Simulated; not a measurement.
## Unnamed-code run on SnTe (P1, 2 atoms in the cell): self-consistent single point

Method: PBEsol, harder PAW files (source: dft) made with PBE (plane waves; the unnamed code).

Input as run:

Unnamed-code input:
```yaml
crystal:
  lattice:
    - [0.000000, 3.185815, 3.185815]
    - [3.185815, 0.000000, 3.185815]
    - [3.185815, 3.185815, 0.000000]
  atoms:
    - { symbol: Sn, position: [0.010951, 0.004545, -0.003362] }
    - { symbol: Te, position: [0.489049, 0.495455, 0.503362] }
basis:
  ecutwfc: 640.0
kpoints:
  mp_grid:
    grid: [5, 5, 5]
hamiltonian:
  xc: pbesol
  pseudopotentials:
    kind: paw
    source: dft
scf:
  occupations:
    method: methfessel_paxton
    width: 0.1
output:
  forces: true
  eigenvalues: true
  stress: true
```

Output (repeated stretches shortened):

```
WARN dft: RAYON_NUM_THREADS=1 ignored (pool sized by the plan → 1); use --threads N
Pseudopotentials: kind: paw
Pseudopotential: Sn, paw, valence charge 22
Pseudopotential: Te, paw, valence charge 16
Crystal: 2 atoms, lattice volume = 64.668 Å³
Basis set: ecut = 640 eV, 2421 PW (Γ), exchange–correlation on 80×80×80 points (8 copies of the dense FFT grid, shifted against one another)
Bands: 23, of which v1, the nominal top of the filled ones, is band 19 counted from 1 (18 counted from 0)
Symmetry: 1 space group operations
Space group: P1 (ITA 1), of the structure as read, at distance tolerance 4.0e-5 Å
k-points: 63 of 125 (time reversal used)
PAW frozen core: Sn, regenerated for the run's functional, and the local potential with it
PAW frozen core: Te, regenerated for the run's functional, and the local potential with it
Initial density: superposition of atomic densities (chi_scale 0.1, normalization cell, long waves kept (reshape's long-wave potential 0.00 eV rms))
Initial wavefunctions: pseudopotential atomic-orbital guess
Eigensolver: davidson
Functional: x = pbesol(κ = 0.804, μ = 0.12345679012345678), c = pbesol(β = 0.046)
SCF iter   1: F=—  HF=-16555.224954 eV  |F-HF|=—  |Δ(HF+E_count)|=         —  Δρ=1.17e-2  dr2=7.58e-2  ethr=3.10e-3  ⟨swp⟩=5.6  Hψ=6289  notcnv=0
all-band conjugate gradients solve this SCF's bands
preconditioner: auto → none
SCF iter   2: F=—  HF=-16555.211647 eV  |F-HF|=—  |Δ(HF+E_count)|=   1.33e-2  S|Δr|=    0.00e0  Δρ=5.03e-3  dr2=1.34e-2  ethr=1.99e-4  ⟨swp⟩=2.8  Hψ=2980  notcnv=0
SCF iter   3: F=—  HF=-16555.210883 eV  |F-HF|=—  |Δ(HF+E_count)|=   7.64e-4  S|Δr|=    0.00e0  Δρ=6.89e-4  dr2=3.68e-4  ethr=3.53e-5  ⟨swp⟩=1.0  Hψ=1449  notcnv=0
SCF iter   4: F=—  HF=-16555.210901 eV  |F-HF|=—  |Δ(HF+E_count)|=   1.81e-5  S|Δr|=    0.00e0  Δρ=2.10e-4  dr2=5.44e-5  ethr=9.69e-7  ⟨swp⟩=2.0  Hψ=2474  notcnv=0
SCF iter   5: F=—  HF=-16555.210879 eV  |F-HF|=—  |Δ(HF+E_count)|=   2.20e-5  S|Δr|=    0.00e0  Δρ=6.83e-5  dr2=1.50e-6  ethr=1.43e-7  ⟨swp⟩=2.9  Hψ=2750  notcnv=0
SCF iter   6: F=—  HF=-16555.210879 eV  |F-HF|=—  |Δ(HF+E_count)|=   1.49e-7  S|Δr|=    0.00e0  Δρ=2.22e-5  dr2=1.15e-7  ethr=3.96e-9  ⟨swp⟩=2.1  Hψ=2506  notcnv=0
SCF iter   7: F=-16555.210879 eV  HF=-16555.210879 eV  |F-HF|=8.63e-9  |Δ(HF+E_count)|=   7.25e-8  S|Δr|=    0.00e0  Δρ=4.42e-6  dr2=1.07e-8  ethr=2.63e-10  ⟨swp⟩=7.1  Hψ=7042  notcnv=0
SCF 1 converged in 7 iterations: F = -16555.210879 eV  dr2 = 1.07e-8
SCF converged after 7 iterations
Stability not checked (fill_not_monotonic)
Free energy (F): -16555.210879 eV
Harris-Foulkes:  -16555.210879 eV  (|F-HF|=8.63e-9)
Internal energy: -16555.210879 eV  (E = F + TS)
E sigma→0 (E₀):  -16555.210879 eV
Fermi energy:    10.339735 eV
Step filling:    the computed levels leave a gap of 0.8867 eV = 8.9 smearing widths
--- Per-component energies (eV) ---
  E_band       = -1022.391384
  E_kinetic    = 1378.080371
  E_local      = -6814.205621  (includes V_loc(G=0)·N_el)
  E_nonlocal   = -240.769319
  E_hartree    = 2857.149005
  E_xc         = -621.727906
  E_vxc        = -478.638102  (∫ρ·V_xc dr)
  E_paw        = -8415.798776  (= ΣΔE_a)
  E_vpaw       = -581.155815  (= ΣTr[D̂ρ^β])
  E_aug_tail   = 0.000147  (compensation charges beyond the density's cutoff)
  E_ewald      = -4698.693169
  E_core_change = 0.754389  (= ΣΔE_core)
  E_smearing   = 0.000000  (= −TS)
  E_closure    = 0.000000  (closes the sum)
  Σ components = -16555.210879   (vs F -16555.210879, Δ=0.00e0)
--- Forces (eV/Å), atoms counted from 1 ---
  atom   1  Sn     0.00320516     0.01970958     0.03474290
  atom   2  Te    -0.00320564    -0.01971210    -0.03474428
  max |Σ_I F_I| component: 2.52e-6 eV/Å
--- Stress (GPa, compression-positive) ---
       -1.707082       0.004313       0.008693
        0.004313      -1.655856       0.055542
        0.008693       0.055542      -1.487417
  P = ⅓ Tr σ = -1.6168 GPa (-16.168 kbar)
  The stress holds the Pulay correction. Without it, at fixed plane waves, as pw.x and ABINIT print it: P = -1.6183 GPa
--- Band table (eV; the first three rows and the last of 63) ---
  k-point 0: bands = ["-119.3861", "-75.2076", "-75.2071", "-75.2053", "-26.6501", "-26.6479", "-26.6450", "-26.6449", "-26.6431", "-11.5240", "-11.5233", "-11.5186", "-11.5176", "-11.5173", "-2.3327", "5.4291", "8.1953", "8.2287", "8.2323", [...]
  k-point 1: bands = ["-119.3861", "-75.2076", "-75.2071", "-75.2053", "-26.6500", "-26.6478", "-26.6449", "-26.6448", "-26.6429", "-11.5254", "-11.5250", "-11.5177", "-11.5159", "-11.5157", "-2.0204", "4.1151", "8.2691", "8.2831", "9.0321", [...]
  k-point 2: bands = ["-119.3861", "-75.2076", "-75.2071", "-75.2053", "-26.6499", "-26.6476", "-26.6447", "-26.6445", "-26.6426", "-11.5283", "-11.5280", "-11.5169", "-11.5126", "-11.5123", "-1.3094", "2.3972", "8.4495", "8.4709", "9.8488", [...]
  k-point 62: bands = ["-119.3861", "-75.2076", "-75.2071", "-75.2053", "-26.6499", "-26.6479", "-26.6444", "-26.6443", "-26.6425", "-11.5312", "-11.5265", "-11.5151", "-11.5127", "-11.5118", "-1.0155", "2.4178", "6.5012", "7.9103", "8.7163", [...]
```

The run converged in 7 iterations.

The starting cell comes from a database of computed structures (which also holds hypothetical and non-ambient phases and stackings), without a prior relaxation at this level. Its atoms were displaced at random from the sites of space group no. 225. Spin-orbit coupling is off. The Γ-centred 5×5×5 mesh misses the L point, where the band edges of rock-salt SnTe lie, so the gap of 0.8867 eV in the log is that of the sampled k-points only and much wider than the crystal's true gap. The unnamed code's pressure includes its estimate of the finite-basis (Pulay) stress.
